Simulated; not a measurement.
Pressure series in Cs2NaBiF6

Base system: Cs₂NaBiF₆ (space group Fm-3m, No. 225; a = 9.154 Å).

Cell and atoms are relaxed at each pressure.

Level of theory: PBEsol, no SOC.

```csv
pressure (GPa),volume per atom (Å³/atom)
-2,20.629
-1,19.803
0,19.175
0.3,19.010
0.7,18.803
1.5,?
3,17.837
7.5,16.564
10,16.042
```

Fit the third-order Birch–Murnaghan form P(V) = (3B₀/2)[(V₀/V)^(7/3) − (V₀/V)^(5/3)]·[1 + (3/4)(B₀′ − 4)((V₀/V)^(2/3) − 1)] (squares taken in P) to the rows shown and predict the withheld row.

Least squares on the printed values gives V₀ = 19.175 Å³/atom, B₀ = 33.8 GPa, B₀′ = 5.7; this predicts 18.429 Å³/atom, and the run gives 18.429 Å³/atom, in agreement.

Load acts through the strain it causes; cell and atoms are relaxed under it. Whether these cells are dynamically stable was not tested. Competing high-pressure phases were not computed.
